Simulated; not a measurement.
Step 5 of a relaxation of a melt-quenched model of amorphous Si24O51La2. It is a model cell: composition and starting density were chosen by hand, and all elements were melted together.

```yaml
crystal:
  lattice:
    - [10.53725, 0.00000, 0.00000]
    - [0.00000, 10.53725, 0.00000]
    - [0.00000, 0.00000, 10.53725]
  atoms:
    - { symbol: Si, position: [0.74330, 0.53417, 0.05076] }
    - { symbol: Si, position: [0.57501, 0.53461, 0.80241] }
    - { symbol: Si, position: [0.96471, 0.88215, 0.78800] }
    - { symbol: Si, position: [0.18079, 0.64275, 0.35586] }
    - { symbol: Si, position: [0.19992, 0.53764, 0.62984] }
    - { symbol: Si, position: [0.72661, 0.49140, 0.55963] }
    - { symbol: Si, position: [0.67824, 0.50433, 0.30131] }
    - { symbol: Si, position: [0.39259, 0.83416, 0.42654] }
    - { symbol: Si, position: [0.61658, 0.96615, 0.32434] }
    - { symbol: Si, position: [0.43028, 0.30369, 0.86676] }
    - { symbol: Si, position: [0.64848, 0.93739, 0.02813] }
    - { symbol: Si, position: [0.44304, 0.95969, 0.85078] }
    - { symbol: Si, position: [0.71035, 0.04019, 0.78741] }
    - { symbol: Si, position: [0.86811, 0.76754, 0.03994] }
    - { symbol: Si, position: [0.37618, 0.11033, 0.34929] }
    - { symbol: Si, position: [0.39804, 0.73802, 0.70512] }
    - { symbol: Si, position: [0.18093, 0.07410, 0.86544] }
    - { symbol: Si, position: [0.30519, 0.29196, 0.58299] }
    - { symbol: Si, position: [0.86618, 0.07570, 0.37891] }
    - { symbol: Si, position: [0.82598, 0.23455, 0.61139] }
    - { symbol: Si, position: [0.24108, 0.20110, 0.08594] }
    - { symbol: Si, position: [0.95403, 0.68573, 0.55894] }
    - { symbol: Si, position: [0.97530, 0.83440, 0.31173] }
    - { symbol: Si, position: [0.07840, 0.30286, 0.72083] }
    - { symbol: O, position: [0.83051, 0.94858, 0.74719] }
    - { symbol: O, position: [0.11212, 0.45661, 0.72748] }
    - { symbol: O, position: [0.37419, 0.82415, 0.82892] }
    - { symbol: O, position: [0.78500, 0.38761, 0.06884] }
    - { symbol: O, position: [0.91013, 0.75998, 0.43288] }
    - { symbol: O, position: [0.38105, 0.27506, 0.71578] }
    - { symbol: O, position: [0.32158, 0.70055, 0.38781] }
    - { symbol: O, position: [0.40629, 0.82862, 0.58000] }
    - { symbol: O, position: [0.83252, 0.50790, 0.31418] }
    - { symbol: O, position: [0.66056, 0.97831, 0.17567] }
    - { symbol: O, position: [0.15392, 0.25018, 0.59491] }
    - { symbol: O, position: [0.85494, 0.57610, 0.59567] }
    - { symbol: O, position: [0.49750, 0.94983, 0.99709] }
    - { symbol: O, position: [0.98878, 0.98329, 0.34793] }
    - { symbol: O, position: [0.10315, 0.61808, 0.52062] }
    - { symbol: O, position: [0.63932, 0.55525, 0.44850] }
    - { symbol: O, position: [0.87793, 0.61491, 0.04132] }
    - { symbol: O, position: [0.65477, 0.59055, 0.16938] }
    - { symbol: O, position: [0.27314, 0.64831, 0.70129] }
    - { symbol: O, position: [0.52912, 0.66290, 0.72748] }
    - { symbol: O, position: [0.72522, 0.04796, 0.94575] }
    - { symbol: O, position: [0.35514, 0.21340, 0.46155] }
    - { symbol: O, position: [0.55514, 0.23236, 0.91367] }
    - { symbol: O, position: [0.12549, 0.21700, 0.83815] }
    - { symbol: O, position: [0.11161, 0.76575, 0.29415] }
    - { symbol: O, position: [0.19353, 0.06461, 0.01912] }
    - { symbol: O, position: [0.53371, 0.84066, 0.35904] }
    - { symbol: O, position: [0.57033, 0.97628, 0.76134] }
    - { symbol: O, position: [0.74460, 0.97879, 0.40712] }
    - { symbol: O, position: [0.29522, 0.44643, 0.55019] }
    - { symbol: O, position: [0.66882, 0.56624, 0.91839] }
    - { symbol: O, position: [0.32616, 0.28135, 0.98222] }
    - { symbol: O, position: [0.45221, 0.45873, 0.85565] }
    - { symbol: O, position: [0.32888, 0.05779, 0.81716] }
    - { symbol: O, position: [0.65088, 0.46128, 0.69017] }
    - { symbol: O, position: [0.96024, 0.82431, 0.93078] }
    - { symbol: O, position: [0.72044, 0.80558, 0.00426] }
    - { symbol: O, position: [0.89774, 0.82551, 0.17955] }
    - { symbol: O, position: [0.71865, 0.16399, 0.69705] }
    - { symbol: O, position: [0.84096, 0.17962, 0.27069] }
    - { symbol: O, position: [0.92694, 0.29278, 0.71196] }
    - { symbol: O, position: [0.15667, 0.50895, 0.29759] }
    - { symbol: O, position: [0.99023, 0.77332, 0.67968] }
    - { symbol: O, position: [0.08694, 0.97683, 0.79045] }
    - { symbol: O, position: [0.77379, 0.34757, 0.52111] }
    - { symbol: O, position: [0.32075, 0.96806, 0.38737] }
    - { symbol: O, position: [0.53126, 0.09499, 0.33956] }
    - { symbol: O, position: [0.60334, 0.37315, 0.27582] }
    - { symbol: O, position: [0.32935, 0.15905, 0.21104] }
    - { symbol: O, position: [0.11929, 0.27897, 0.12325] }
    - { symbol: O, position: [0.90173, 0.13944, 0.51638] }
    - { symbol: La, position: [0.64350, 0.23413, 0.12510] }
    - { symbol: La, position: [0.97608, 0.37389, 0.24114] }
```

Method: PBE, scalar-relativistic without spin-orbit coupling (plane waves to 420 eV, PAW). Sampling: the zone centre alone; Fermi-Dirac width 0.02 eV; no spin polarisation.

**Question.** What forces act on the atoms?

**Answer.** 
```csv
atom,Fx,Fy,Fz
Si1,-0.35,0.36,-0.07
Si2,-0.05,0.13,-0.16
Si3,-0.01,0.04,-0.13
Si4,0.05,-0.13,0.04
Si5,-0.13,-0.05,-0.16
Si6,0.19,-0.03,-0.17
Si7,0.25,0.15,0.25
Si8,-0.08,-0.09,0.02
Si9,0.05,-0.05,0.15
Si10,-0.21,0.04,-0.19
Si11,-0.01,0.13,-0.01
Si12,-0.11,-0.09,-0.08
Si13,0.04,-0.05,-0.09
Si14,0.05,0.14,0.04
Si15,-0.20,-0.01,0.09
Si16,-0.04,-0.01,-0.01
Si17,-0.02,0.10,0.02
Si18,-0.19,0.02,-0.08
Si19,0.27,0.18,0.09
Si20,0.11,0.05,-0.14
Si21,0.00,-0.15,-0.02
Si22,0.06,-0.17,-0.05
Si23,0.01,0.02,0.09
Si24,0.03,-0.04,-0.19
O25,0.02,0.02,0.07
O26,0.04,0.04,0.09
O27,0.05,0.00,0.04
O28,0.25,0.02,-0.04
O29,0.06,0.07,0.02
O30,0.06,-0.01,0.13
O31,0.00,0.08,0.00
O32,0.05,-0.04,-0.02
O33,-0.01,-0.13,0.01
O34,0.02,0.01,-0.03
O35,0.11,-0.02,0.18
O36,-0.12,0.08,0.07
O37,0.00,0.03,0.02
O38,-0.05,-0.04,-0.07
O39,0.06,0.10,-0.03
O40,-0.14,-0.02,-0.02
O41,0.05,-0.15,0.03
O42,0.02,-0.13,-0.13
O43,-0.03,0.03,-0.01
O44,0.02,-0.01,0.06
O45,0.00,0.03,0.00
O46,0.10,-0.03,-0.01
O47,0.09,-0.01,0.06
O48,0.01,-0.04,0.00
O49,-0.01,0.02,0.01
O50,0.03,-0.03,0.04
O51,-0.01,0.05,-0.03
O52,-0.01,0.02,0.06
O53,-0.08,0.04,-0.06
O54,0.08,-0.01,0.00
O55,0.15,-0.20,0.13
O56,0.16,0.00,0.03
O57,-0.05,0.02,0.05
O58,0.05,0.05,-0.02
O59,0.01,-0.05,0.16
O60,0.00,-0.08,0.03
O61,0.00,-0.06,-0.04
O62,-0.03,-0.04,-0.08
O63,-0.03,-0.04,0.07
O64,-0.07,0.07,-0.16
O65,-0.03,0.03,0.09
O66,-0.13,0.08,-0.04
O67,-0.03,0.00,0.06
O68,0.01,-0.06,0.01
O69,-0.11,0.02,0.04
O70,0.05,-0.01,-0.02
O71,0.03,0.01,-0.06
O72,-0.09,-0.11,-0.10
O73,0.03,0.07,-0.08
O74,-0.09,0.09,0.23
O75,-0.13,-0.14,0.03
La76,-0.12,-0.11,0.12
La77,0.05,0.00,-0.14
```
(forces in eV/Å)
